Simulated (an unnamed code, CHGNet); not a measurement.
# GePd2 (P-62m, No. 189; hexagonal Fe2P type): properties by level of theory

| level (code) | equilibrium lattice constant a (Å) | c axis length (Å) |
|---|---|---|
| CHGNet 0.3.0 (CHGNet) | 6.638 | 3.688 |
| LDA (unnamed code) | 6.638 | 3.381 |
| PBE-D3(BJ) (unnamed code) | 6.751 | 3.377 |
| PBE-D4 (unnamed code) | (withheld) | 3.406 |

Task: Complete the blanks.

Result: 
- PBE-D4 (unnamed code), equilibrium lattice constant a (Å): 6.757

Caveats: the relaxation could not lower the start's symmetry, so the cell can be a saddle point above a distorted one (CHGNet 0.3.0, LDA, PBE-D3(BJ), PBE-D4). The unnamed code's density-functional and Hartree–Fock values are scalar-relativistic unless marked +SOC, with PAW data made under PBE.

Static lattice: no zero-point or thermal effects.
